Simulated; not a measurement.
A periodic model of amorphous Hf$_{18}$O$_{35}$H: The frame is taken from the quench, at a set temperature of 300 K (mean kinetic temperature of the stretch 384 K), run with the CHGNet potential and a short-range wall. O atoms were pushed apart under 1.9 Å during the dynamics, to hinder bonds among them. The volume is set by the preparation, not predicted. It is a model cell: composition and starting density were chosen by hand, and all elements were melted together. Formal charges leave 3 electrons over. The stretch lasted under a few ps.

```xyz
54
Lattice="8.8401 0.0000 0.0000 0.0000 8.8401 0.0000 0.0000 0.0000 8.8401" Properties=species:S:1:pos:R:3 pbc="T T T"
Hf     3.9766     1.4836     2.4215
Hf     7.3918     2.6634     4.0593
Hf     2.8941     3.8139     0.1165
Hf     3.5024     0.5555     7.9286
Hf     7.4672     7.8069     2.0534
Hf     1.6913     7.2415     0.0406
Hf     6.1536     3.5924     0.7507
Hf     6.0602     8.6835     4.5879
Hf     1.0404     5.3163     2.9432
Hf     1.6661     1.3570     4.8846
Hf     4.4897     6.7215     1.7959
Hf     6.6745     0.6654     7.9339
Hf     5.1793     6.0607     7.0944
Hf     8.5528     6.8641     5.8409
Hf     4.3882     3.1293     5.5775
Hf     3.1690     7.0807     5.0552
Hf     0.5754     1.9791     0.8103
Hf     8.5517     4.0226     6.7567
O      2.7374     1.8548     0.8344
O      6.4411     3.6000     5.5576
O      1.3443     8.2086     5.4038
O      7.2757     5.6523     6.8375
O      0.5401     6.8627     1.7475
O      0.3902     4.9156     4.8096
O      3.3881     7.5545     7.1043
O      5.1483     1.3957     0.3620
O      5.5334     8.2920     2.5341
O      1.3713     3.9279     1.6901
O      7.6881     6.9902     3.9627
O      2.7895     2.0624     6.6024
O      3.1565     5.7040     0.4193
O      4.4539     3.4910     1.7767
O      3.7728     5.0376     5.8304
O      5.7840     7.5626     8.4073
O      0.1134     2.4397     5.5055
O      1.0918     1.1870     2.6534
O      1.1480     3.4129     8.1182
O      0.8701     6.1250     7.4361
O      3.1576     2.5867     4.0210
O      6.2120     5.5291     1.5915
O      7.7051     3.1322     2.0726
O      7.4735     2.6914     8.1503
O      5.0672     1.1849     6.5371
O      1.3833     0.2720     8.3260
O      3.0263     6.0901     3.2306
O      3.3277     8.2887     1.1247
O      7.6255     0.6019     3.5252
O      5.2536     6.9890     5.2900
O      5.5114     1.9003     3.7906
O      7.3746     8.5102     6.1414
O      3.6474     8.8310     4.2601
O      4.9098     4.1716     7.8201
O      7.8842     0.5297     0.7291
H      0.2606     0.6825     2.9772
```

These are PBE, scalar-relativistic without spin-orbit coupling (plane waves to 420 eV, PAW) values and carry that method's errors. Sampling: the zone centre alone; Fermi-Dirac width 0.02 eV; collinear spin, started from a total moment of 1 μB (at the end a net moment of 1.0 μB). One k-point is coarse where levels lie close to the Fermi energy, as here: forces can move by some tenths of an eV/Å on a denser mesh.

### Question
What static pressure (without the ions' kinetic part) does the frame have on this sampling and cutoff?

### Answer
-1.15 GPa

### Question
Give the DFT forces beside those of the CHGNet potential, and the mean absolute difference of the components.

### Answer

| atom | Fx | Fy | Fz | Fx CHGNet | Fy CHGNet | Fz CHGNet |
|---|---|---|---|---|---|---|
| Hf1 | 1.04 | -0.88 | -0.23 | 0.56 | -0.44 | -0.49 |
| Hf2 | 0.07 | 0.12 | -0.51 | -0.26 | -0.14 | -0.98 |
| Hf3 | 1.70 | -0.50 | -0.05 | 1.39 | -0.92 | 0.07 |
| Hf4 | 1.19 | 1.98 | 0.82 | 0.44 | 1.64 | 0.82 |
| Hf5 | 0.54 | -1.04 | 0.50 | 0.52 | -0.82 | 0.56 |
| Hf6 | -0.16 | -1.14 | -0.21 | 0.22 | -0.24 | -0.52 |
| Hf7 | -0.01 | 0.97 | 0.63 | -0.42 | 0.63 | 0.38 |
| Hf8 | -1.44 | 1.08 | 0.84 | -1.19 | 0.82 | 0.61 |
| Hf9 | 0.60 | 0.77 | 1.70 | 0.25 | 0.49 | 0.70 |
| Hf10 | 1.74 | -0.81 | 0.65 | 1.79 | -0.49 | 0.20 |
| Hf11 | -0.74 | -1.75 | -0.63 | -0.39 | -1.03 | -0.75 |
| Hf12 | -1.21 | -0.48 | -0.97 | -1.30 | -0.37 | -0.34 |
| Hf13 | 1.40 | 0.08 | 0.81 | 0.82 | 0.03 | 0.50 |
| Hf14 | 1.05 | 1.06 | -1.65 | 0.16 | 0.67 | -0.91 |
| Hf15 | 0.83 | -0.68 | 0.69 | 0.54 | -0.51 | 0.75 |
| Hf16 | -1.41 | -0.37 | -0.19 | -0.40 | -0.34 | 0.34 |
| Hf17 | -0.62 | 0.76 | -0.59 | -0.22 | 0.40 | -0.65 |
| Hf18 | -0.15 | 0.07 | 0.43 | -0.55 | 0.17 | 0.64 |
| O19 | -1.02 | 0.86 | -1.07 | -0.90 | 0.66 | -0.70 |
| O20 | 0.38 | -0.36 | -0.47 | 0.51 | -0.41 | -0.66 |
| O21 | 0.09 | 0.74 | -0.46 | -0.04 | 0.16 | -0.58 |
| O22 | -1.34 | -0.24 | 0.65 | -0.52 | -0.17 | 0.26 |
| O23 | -0.35 | 0.47 | -0.84 | -0.25 | 0.23 | -0.46 |
| O24 | -0.59 | 0.08 | 0.83 | -0.11 | 0.31 | 0.45 |
| O25 | -0.11 | -0.41 | 1.01 | -0.14 | -0.47 | 0.48 |
| O26 | 0.61 | 0.09 | -0.45 | 0.78 | 0.19 | -0.24 |
| O27 | 0.36 | 0.04 | 0.07 | 0.20 | -0.15 | 0.00 |
| O28 | 0.69 | -0.90 | -0.40 | 0.41 | -0.40 | 0.09 |
| O29 | -0.39 | 0.36 | -1.08 | -0.02 | 0.19 | -0.70 |
| O30 | -0.43 | -0.53 | -0.77 | -0.35 | -0.36 | -0.70 |
| O31 | 0.15 | 2.16 | 0.38 | 0.14 | 1.90 | 0.53 |
| O32 | -0.81 | -0.37 | -0.45 | -0.43 | -0.45 | -0.39 |
| O33 | -0.54 | 0.29 | -0.47 | -0.58 | 0.36 | -0.55 |
| O34 | 0.11 | 0.92 | 0.37 | 0.03 | 0.58 | 0.20 |
| O35 | -0.39 | -0.81 | -0.58 | -0.14 | -0.71 | -0.43 |
| O36 | -0.02 | -0.48 | 1.69 | 0.28 | -0.29 | 1.40 |
| O37 | -1.25 | -0.19 | -0.54 | -0.91 | -0.04 | -0.57 |
| O38 | 0.01 | -0.22 | -0.16 | -0.07 | -0.14 | -0.10 |
| O39 | -1.58 | -0.07 | 0.06 | -1.48 | -0.29 | 0.06 |
| O40 | -0.18 | 1.20 | -0.30 | -0.44 | 1.05 | -0.40 |
| O41 | -0.26 | -0.53 | -0.25 | -0.10 | -0.29 | 0.17 |
| O42 | 0.48 | -0.14 | -0.40 | 0.14 | -0.17 | -0.27 |
| O43 | 1.33 | -0.89 | 0.18 | 1.24 | -0.57 | 0.17 |
| O44 | -0.46 | 0.46 | -0.12 | -0.17 | 0.22 | -0.03 |
| O45 | -0.39 | -0.20 | -0.85 | -0.41 | 0.05 | -0.40 |
| O46 | -0.12 | -0.49 | -0.63 | 0.05 | -0.68 | -0.26 |
| O47 | 1.39 | 0.28 | -0.77 | 0.72 | 0.36 | -0.34 |
| O48 | -0.32 | -0.39 | -0.04 | -0.20 | -0.09 | -0.27 |
| O49 | 0.43 | 0.12 | 0.42 | 0.54 | -0.03 | 0.58 |
| O50 | 0.01 | 0.93 | 1.82 | 0.25 | 0.66 | 1.34 |
| O51 | -0.07 | 0.97 | -0.78 | -0.10 | 0.78 | -0.69 |
| O52 | -0.35 | -1.36 | 1.62 | -0.11 | -0.99 | 1.52 |
| O53 | 0.44 | -1.02 | 0.77 | 0.14 | -0.74 | 0.54 |
| H54 | 0.11 | 0.39 | -0.06 | 0.07 | 0.24 | 0.04 |
(forces in eV/Å)
Mean absolute difference 0.257 eV/Å against an r.m.s. DFT component of 0.79 eV/Å.
